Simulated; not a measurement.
Start of a relaxation of SrVO3/NaTaO3 cubic perovskite (001) superlattice Na4Sr4Ta3V5O24 on NaTaO3, with like interfaces (NaTaO3 held in this type, which need not be the stable form; untilted and non-polar, as the cell's symmetry holds it, where a distortion can lie lower):

```xyz
40
Lattice="3.9770 0.0000 0.0000 0.0000 3.9770 0.0000 0.0000 0.0000 30.9755" Properties=species:S:1:pos:R:3 pbc="T T T"
Sr     0.0000     0.0000     1.8951
O      1.9885     1.9885     1.8951
V      1.9885     1.9885     3.7902
O      1.9885     0.0000     3.7902
O      0.0000     1.9885     3.7902
Sr     0.0000     0.0000     5.6853
O      1.9885     1.9885     5.6853
V      1.9885     1.9885     7.5804
O      1.9885     0.0000     7.5804
O      0.0000     1.9885     7.5804
Sr     0.0000     0.0000     9.4755
O      1.9885     1.9885     9.4755
V      1.9885     1.9885    11.3705
O      1.9885     0.0000    11.3705
O      0.0000     1.9885    11.3705
Sr     0.0000     0.0000    13.2656
O      1.9885     1.9885    13.2656
V      1.9885     1.9885    15.1607
O      1.9885     0.0000    15.1607
O      0.0000     1.9885    15.1607
Na     0.0000     0.0000    17.1025
O      1.9885     1.9885    17.1025
Ta     1.9885     1.9885    19.0911
O      1.9885     0.0000    19.0911
O      0.0000     1.9885    19.0911
Na     0.0000     0.0000    21.0796
O      1.9885     1.9885    21.0796
Ta     1.9885     1.9885    23.0681
O      1.9885     0.0000    23.0681
O      0.0000     1.9885    23.0681
Na     0.0000     0.0000    25.0566
O      1.9885     1.9885    25.0566
Ta     1.9885     1.9885    27.0451
O      1.9885     0.0000    27.0451
O      0.0000     1.9885    27.0451
Na     0.0000     0.0000    29.0337
O      1.9885     1.9885    29.0337
V      1.9885     1.9885     0.0000
O      1.9885     0.0000     0.0000
O      0.0000     1.9885     0.0000
```

Calculation: PBE (plane waves to 420 eV, PAW). No spin–orbit coupling; the runs are not spin-polarised. Its k-point mesh 9×9×2, Fermi–Dirac width 0.05 eV.

Held fixed: cell quantities a, b, angles; free forces relaxed under 0.02 eV/Å.

### Question
What does it relax into, and how much energy is released?

### Answer
The energy falls by 0.327 eV, and the end has space group P4/mmm, which the start had and the run cannot lower.

```xyz
40
Lattice="3.9770 0.0000 0.0000 0.0000 3.9770 0.0000 0.0000 0.0000 30.7302" Properties=species:S:1:pos:R:3 pbc="T T T"
Sr     0.0000     0.0000     1.7752
O      1.9885     1.9885     1.8751
V      1.9885     1.9885     3.7253
O      1.9885     0.0000     3.7541
O      0.0000     1.9885     3.7541
Sr     0.0000     0.0000     5.6157
O      1.9885     1.9885     5.6437
V      1.9885     1.9885     7.5203
O      1.9885     0.0000     7.5203
O      0.0000     1.9885     7.5203
Sr     0.0000     0.0000     9.4250
O      1.9885     1.9885     9.3970
V      1.9885     1.9885    11.3154
O      1.9885     0.0000    11.2865
O      0.0000     1.9885    11.2865
Sr     0.0000     0.0000    13.2655
O      1.9885     1.9885    13.1656
V      1.9885     1.9885    15.0955
O      1.9885     0.0000    15.0219
O      0.0000     1.9885    15.0219
Na     0.0000     0.0000    16.8721
O      1.9885     1.9885    16.9193
Ta     1.9885     1.9885    18.9113
O      1.9885     0.0000    18.9042
O      0.0000     1.9885    18.9042
Na     0.0000     0.0000    20.8933
O      1.9885     1.9885    20.8966
Ta     1.9885     1.9885    22.8854
O      1.9885     0.0000    22.8854
O      0.0000     1.9885    22.8854
Na     0.0000     0.0000    24.8775
O      1.9885     1.9885    24.8743
Ta     1.9885     1.9885    26.8596
O      1.9885     0.0000    26.8666
O      0.0000     1.9885    26.8666
Na     0.0000     0.0000    28.8988
O      1.9885     1.9885    28.8516
V      1.9885     1.9885    -0.0549
O      1.9885     0.0000     0.0187
O      0.0000     1.9885     0.0187
```
